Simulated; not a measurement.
ZnS in the zinc blende type, held in plane at the (001) lattices named and relaxed along the normal at PBE; tensile side. Left out are strains over 5 %, unequal in-plane strains and gaps under 0.1 eV.

Values marked by level come from PBE (plane waves to 420 eV, PAW); HSE06 (plane waves to 420 eV, PAW). Geometries and values that name no level are of the first. No spin–orbit coupling; PBE gaps are too small against experiment. HSE06 ran on meshes of its own (5×5×4); its edges and gaps are taken over the mesh and over extra points off it, mostly where PBE has its edges.

```json
[
 {"in-plane lattice of": "Si", "in-plane strain (%)": "0.5200", "HSE06 gap (eV)": "3.18"},
 {"in-plane lattice of": "ZnS +2 %", "in-plane strain (%)": "2.000", "HSE06 gap (eV)": "withheld"},
 {"in-plane lattice of": "ZnSe -3 %", "in-plane strain (%)": "2.160", "HSE06 gap (eV)": "3.04"},
 {"in-plane lattice of": "ZnSe -2 %", "in-plane strain (%)": "3.210", "HSE06 gap (eV)": "2.95"},
 {"in-plane lattice of": "BeTe", "in-plane strain (%)": "4.050", "HSE06 gap (eV)": "2.89"},
 {"in-plane lattice of": "MgS", "in-plane strain (%)": "4.680", "HSE06 gap (eV)": "2.84"}
]
```

Q: Fit y = a + b x to the rows shown by least squares, with x the second column and y the third, and predict the withheld row.

A: The fit gives a = 3.219 and b = -0.0817, with a root-mean-square miss of 0.004 on the rows shown. At x = 2.000 it predicts 3.06; the run gives 3.05, a miss of +0.01.
